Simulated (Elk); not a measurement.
Elk run on Ca3AsP (Pm-3m, 5 atoms in the cell): self-consistent single point.

Level of theory: Elk 10.2.4 with LDA (PW92), all-electron FP-LAPW, Elk's shipped species files, APW+lo basis with extra local orbitals.

```yaml
crystal:
  lattice:
    - [5.42485, 0.00000, 0.00000]
    - [0.00000, 5.42485, 0.00000]
    - [0.00000, 0.00000, 5.42485]
  atoms:
    - { symbol: Ca, position: [0.00000, 0.50000, 0.50000] }
    - { symbol: Ca, position: [0.50000, 0.00000, 0.50000] }
    - { symbol: Ca, position: [0.50000, 0.50000, 0.00000] }
    - { symbol: P, position: [0.00000, 0.00000, 0.00000] }
    - { symbol: As, position: [0.50000, 0.50000, 0.50000] }
```

Reference input (self-consistent single point, DFT, PBEsol, all-electron FP-LAPW, Elk's shipped species files, APW+lo basis with extra local orbitals): xctype = 22; rgkmax = 7.5; stype = 0; swidth = 0.00183747 Ha; ngridk = 4 4 4; tforce = true; gmaxvr = 18 1/bohr; lmaxapw = 10; lmaxo = 8; nxlo = 2; lorbcnd = true; lradstp = 2. This run's input differs from it in these lines:

```diff
@@ -2,5 +2,2 @@
   0
-
-xctype
-  22
```

The program printed (abridged):

```
│ Self-consistent loop started │
│ Loop number : 1 │
 total energy                :     -4650.85239462
│ Loop number : 2 │
 total energy                :     -4650.63542334
RMS change in Kohn-Sham potential (target) :   0.9401805622E-01 (  0.1000000000E-05)
Absolute change in total energy (target)   :   0.2169712835     (  0.1000000000E-03)
│ Loop number : 3 │
 total energy                :     -4649.23211761
RMS change in Kohn-Sham potential (target) :   0.8465719159E-01 (  0.1000000000E-05)
Absolute change in total energy (target)   :    1.457548549     (  0.1000000000E-03)
│ Loop number : 4 │
   [... lines left out ...]
Absolute change in total energy (target)   :   0.1143478876E-03 (  0.1000000000E-03)
│ Loop number : 14 │
 total energy                :     -4635.53127944
RMS change in Kohn-Sham potential (target) :   0.1707874504E-05 (  0.1000000000E-05)
Absolute change in total energy (target)   :   0.9590816444E-04 (  0.1000000000E-03)
│ Loop number : 15 │
 total energy                :     -4635.53131792
RMS change in Kohn-Sham potential (target) :   0.2467338626E-06 (  0.1000000000E-05)
Absolute change in total energy (target)   :   0.6245795521E-04 (  0.1000000000E-03)
Convergence targets achieved

│ Loop number : 16 │

Energies :
 Fermi                       :     0.125167551203
 total energy                :     -4635.53132695

Density of states at Fermi energy :    29.55737113
 (states/Hartree/unit cell)

Estimated indirect band gap :   0.3107824523E-01
 from k-point      1 to k-point      1
Estimated direct band gap   :   0.3107824523E-01
 at k-point      1

Charges :
 core                        :    58.00000000
 valence                     :    50.00000000
 interstitial                :    8.649251243
 muffin-tins (core leakage)
  species :    1 (Ca)
   atom    1                 :    18.17032007     (  0.2006938971E-07)
   atom    2                 :    18.17032007     (  0.2006938971E-07)
   atom    3                 :    18.17032007     (  0.2006938971E-07)
  species :    2 (P)
   [... lines left out ...]
   total force               :    -0.00000000    0.00000000    0.00000000
   total magnitude           :     0.00000000
 species :    3 (As)
  atom :    1
   Hellmann-Feynman          :    -0.00000000    0.00000000    0.00000000
   IBS                       :     0.00000000   -0.00000000    0.00000000
   total force               :     0.00000000   -0.00000000    0.00000000
   total magnitude           :     0.00000000
```

The run converged in 16 iterations. The count includes the last loop, which Elk runs after its targets are met. 

The starting cell comes from a database of computed structures (which also holds hypothetical and non-ambient phases and stackings), without a prior relaxation at this level. Values depend on the basis (sphere radii, cutoffs, local orbitals), which need not be converged. The run gives no clean gap (levels at the Fermi energy touch, overlap or are partly filled at this smearing), which alone does not show that the compound is a metal. The log's line on a gap gives a spacing of levels on this mesh, which the program prints for metals too.

Cost on one core of a shared machine: roughly 3 min.
